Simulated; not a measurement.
A run: Cs with a change (Ca on a Cs site, symmetric start); PBE (plane waves to 420 eV, PAW, no spin-orbit coupling).

Input:

Input:
```yaml
crystal:
  lattice:
    - [-6.156975594, 6.156975594, 6.156975594]
    - [6.156975594, -6.156975594, 6.156975594]
    - [9.235463391, 9.235463391, -3.078487797]
  atoms:
    - { symbol: Ca, position: [0, 0, 0] }
    - { symbol: Cs, position: [0, 0.5, 0] }
    - { symbol: Cs, position: [0.5, 0, 0] }
    - { symbol: Cs, position: [0.5, 0.5, 0] }
    - { symbol: Cs, position: [0.3333333333, 0.3333333333, 0.3333333333] }
    - { symbol: Cs, position: [0.1666666667, 0.1666666667, 0.6666666667] }
    - { symbol: Cs, position: [0.3333333333, 0.8333333333, 0.3333333333] }
    - { symbol: Cs, position: [0.1666666667, 0.6666666667, 0.6666666667] }
    - { symbol: Cs, position: [0.8333333333, 0.3333333333, 0.3333333333] }
    - { symbol: Cs, position: [0.6666666667, 0.1666666667, 0.6666666667] }
    - { symbol: Cs, position: [0.8333333333, 0.8333333333, 0.3333333333] }
    - { symbol: Cs, position: [0.6666666667, 0.6666666667, 0.6666666667] }
basis: { ecutwfc: 420, ecutrho_ratio: 4, xc_grid: 2, fft_grid_basis: typed }
kpoints: { mp_grid: { grid: [4, 4, 3] } }
hamiltonian:
  xc: pbe
  dispersion: none
  pseudopotentials: { kind: paw }
scf: { occupations: { method: fermi_dirac, width: 0.05 }, convergence: { dr2_threshold: 0.0000000012 } }
relax: { f_tol: 0.02, max_steps: 45 }
output: { forces: true, stress: true }
checkpoint: { write: state.ck, write_every: 1000 }
```

Output (explanatory and most iteration lines left out):

```
Relaxation: its limit of steps is 45 (relax.max_steps)
Pseudopotential: Ca, paw, valence charge 10
Pseudopotential: Cs, paw, valence charge 9
Crystal: 12 atoms, lattice volume = 1400.405 Å³
Basis set: ecut = 420 eV, 27417 PW (Γ), exchange–correlation on 144×144×180 points (8 copies of the dense FFT grid, shifted against one another)
Bands: 67, of which v1, the nominal top of the filled ones, is band 55 counted from 1 (54 counted from 0)
Symmetry: 4 space group operations
Space group: C2/m (ITA 12), of the structure as read, at distance tolerance 1.1e-4 Å
k-points: 17 of 48
Functional: x = pbe(κ = 0.804, μ = 0.2195149727645171), c = pbe(β = 0.06672455060314922)
SCF iter   1: F=—  HF=-64194.309470 eV  |F-HF|=—  |Δ(HF+E_count)|=         —  Δρ=5.63e-4  dr2=2.81e-2  ethr=1.77e-3  ⟨swp⟩=15.4  Hψ=6535  notcnv=0
SCF iter   2: F=—  HF=-64194.321474 eV  |F-HF|=—  |Δ(HF+E_count)|=   1.20e-2  Δρ=4.58e-4  dr2=4.09e-2  ethr=2.58e-5  ⟨swp⟩=3.8  Hψ=2736  notcnv=0
SCF 1 converged in 13 iterations: F = -64194.318128 eV  dr2 = 2.42e-10
relax step   1: F+E_penalty+E_count = -64194.31812789 eV  Δ(F+E_penalty+E_count) = +0.000e0 eV  max|allowed force component| = 5.505e-2 eV/Å  Δτ_max = 0.0000 Å  (13 SCF iters, accepted)
Crystal: 12 atoms, lattice volume = 1400.405 Å³
SCF iter   1: F=—  HF=-64194.326975 eV  |F-HF|=—  |Δ(HF+E_count)|=         —  Δρ=4.29e-5  dr2=4.71e-4  ethr=5.41e-7  ⟨swp⟩=3.0  Hψ=3191  notcnv=0
SCF iter   2: F=—  HF=-64194.326954 eV  |F-HF|=—  |Δ(HF+E_count)|=   2.14e-5  Δρ=2.88e-5  dr2=2.52e-4  ethr=4.32e-7  ⟨swp⟩=1.0  Hψ=1139  notcnv=0
SCF 2 converged in 8 iterations: F = -64194.327089 eV  dr2 = 4.54e-10
relax step   2: F+E_penalty+E_count = -64194.32708918 eV  Δ(F+E_penalty+E_count) = -8.961e-3 eV  max|allowed force component| = 5.068e-2 eV/Å  Δτ_max = 0.0254 Å  (8 SCF iters, accepted)
Crystal: 12 atoms, lattice volume = 1400.405 Å³
SCF iter   1: F=—  HF=-64194.370607 eV  |F-HF|=—  |Δ(HF+E_count)|=         —  Δρ=3.38e-4  dr2=2.91e-2  ethr=2.37e-4  ⟨swp⟩=6.0  Hψ=3101  notcnv=0
SCF iter   2: F=—  HF=-64194.370146 eV  |F-HF|=—  |Δ(HF+E_count)|=   4.61e-4  Δρ=2.21e-4  dr2=1.37e-2  ethr=2.67e-5  ⟨swp⟩=1.2  Hψ=1330  notcnv=0
SCF 3 converged in 10 iterations: F = -64194.369022 eV  dr2 = 6.98e-10
relax step   3: F+E_penalty+E_count = -64194.36902236 eV  Δ(F+E_penalty+E_count) = -4.193e-2 eV  max|allowed force component| = 1.958e-2 eV/Å  Δτ_max = 0.1951 Å  (10 SCF iters, accepted)
Crystal: 12 atoms, lattice volume = 1400.405 Å³
SCF iter   1: F=—  HF=-64194.376827 eV  |F-HF|=—  |Δ(HF+E_count)|=         —  Δρ=2.10e-4  dr2=1.03e-2  ethr=9.86e-5  ⟨swp⟩=5.6  Hψ=2853  notcnv=0
SCF iter   2: F=—  HF=-64194.376654 eV  |F-HF|=—  |Δ(HF+E_count)|=   1.73e-4  Δρ=1.36e-4  dr2=4.90e-3  ethr=9.45e-6  ⟨swp⟩=1.1  Hψ=1327  notcnv=0
SCF 4 converged in 10 iterations: F = -64194.376383 eV  dr2 = 4.11e-10
relax step   4: F+E_penalty+E_count = -64194.37638304 eV  Δ(F+E_penalty+E_count) = -7.361e-3 eV  max|allowed force component| = 6.590e-3 eV/Å  Δτ_max = 0.1218 Å  (10 SCF iters, accepted)
Crystal: 12 atoms, lattice volume = 1400.405 Å³
SCF iter   1: F=—  HF=-64194.377119 eV  |F-HF|=—  |Δ(HF+E_count)|=         —  Δρ=6.09e-5  dr2=6.00e-4  ethr=1.25e-5  ⟨swp⟩=3.1  Hψ=2083  notcnv=0
SCF iter   2: F=—  HF=-64194.377195 eV  |F-HF|=—  |Δ(HF+E_count)|=   7.57e-5  Δρ=3.39e-5  dr2=1.05e-4  ethr=5.50e-7  ⟨swp⟩=2.0  Hψ=1415  notcnv=0
SCF 5 converged in 9 iterations: F = -64194.377350 eV  dr2 = 4.19e-10
relax step   5: F+E_penalty+E_count = -64194.37735050 eV  Δ(F+E_penalty+E_count) = -9.675e-4 eV  max|allowed force component| = 5.455e-3 eV/Å  Δτ_max = 0.0311 Å  (9 SCF iters, accepted)
Crystal: 12 atoms, lattice volume = 1400.405 Å³
[...]
E sigma→0 (E₀):  -64194.308567 eV
Entropy (-TS):   -0.139235 eV (-11.603 meV/atom)
Fermi energy:    2.008352 eV
--- Forces (eV/Å), atoms counted from 1 ---
  atom   1  Ca     0.00000000     0.00000000    -0.00000000
  atom   2  Cs    -0.00000000    -0.00000000     0.00000000
  atom   3  Cs    -0.00000000     0.00000000     0.00000000
  atom   4  Cs     0.00000000     0.00000000    -0.00000000
  atom   5  Cs     0.00250137     0.00250137     0.00001540
  atom   6  Cs    -0.00173360    -0.00173360     0.00028616
  atom   7  Cs    -0.00091860     0.00160879     0.00000892
  atom   8  Cs    -0.00160879     0.00091860    -0.00000892
  atom   9  Cs     0.00160879    -0.00091860     0.00000892
  atom  10  Cs     0.00091860    -0.00160879    -0.00000892
  atom  11  Cs     0.00173360     0.00173360    -0.00028616
  atom  12  Cs    -0.00250137    -0.00250137    -0.00001540
--- Stress (GPa, compression-positive) ---
       -0.172680      -0.013477       0.002288
       -0.013477      -0.172680       0.002288
        0.002288       0.002288      -0.166163
  P = ⅓ Tr σ = -0.1705 GPa (-1.705 kbar)
--- Relaxed structure (6 steps of the walk, 6 accepted, 0 SCFs on fresh bases) ---
  atoms:
    - { symbol: Ca, position: [3.4827342266060936e-19, 5.478458333987109e-20, -8.609005953408336e-20] }
    - { symbol: Cs, position: [0.0, 0.5, 0.0] }
    - { symbol: Cs, position: [0.5, 0.0, 0.0] }
    - { symbol: Cs, position: [0.5, 0.5, -8.609005953408327e-20] }
    - { symbol: Cs, position: [0.3109835189211281, 0.3109835189211281, 0.31692423849367013] }
    - { symbol: Cs, position: [0.1533658095421887, 0.1533658095421887, 0.6906973381840741] }
    - { symbol: Cs, position: [0.3353627316333764, 0.8299673585242364, 0.3297288804532267] }
    - { symbol: Cs, position: [0.1700326414757638, 0.6646372683666237, 0.6702711195467734] }
    - { symbol: Cs, position: [0.8299673585242364, 0.3353627316333764, 0.3297288804532267] }
    - { symbol: Cs, position: [0.6646372683666237, 0.1700326414757638, 0.6702711195467734] }
    - { symbol: Cs, position: [0.8466341904578113, 0.8466341904578113, 0.3093026618159261] }
    - { symbol: Cs, position: [0.689016481078872, 0.689016481078872, 0.68307576150633] }
```

In so small a cell the defect repeats every few ångströms: this is an ordered compound, not a dilute defect. The defect started on the symmetric site and kept its symmetry, so it may sit on a saddle. The cell was made from Cs in the bcc (W type) structure (space group Im-3m, No. 229) by this change: Ca on a Cs site. The defect cell is not spin-polarised.
